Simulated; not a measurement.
```
CELL_PARAMETERS angstrom
      0.00000     3.13510     2.91569
      3.13510     0.00000     2.91569
      3.13510     3.13510     0.00000
ATOMIC_POSITIONS crystal
  Zn 0.50000 0.50000 0.50000
  Te 0.25000 0.25000 0.25000
```

Calculation: PBEsol with spin-orbit coupling, rigid bands (plane waves, PAW). Condition of this run: biaxial stress xx = yy = -2 GPa (compression positive) (the target of the relaxation). How the cell was made: cell and atoms relaxed with PBEsol, then loaded as said.

Predict the hole conductivity mass (n e² τ/σ) at 300 K, by direction if it differs.

0.45 (x), 0.45 (y), 0.175 (z) mₑ.

Predict the electron conductivity mass (n e² τ/σ) at 300 K, by direction if it differs.

0.080 (x), 0.080 (y), 0.075 (z) mₑ.

And the band gap?

0.72 eV at this level; semilocal functionals usually fall short of the measured gap.

Rigid bands, one relaxation time for all states, no polarons.
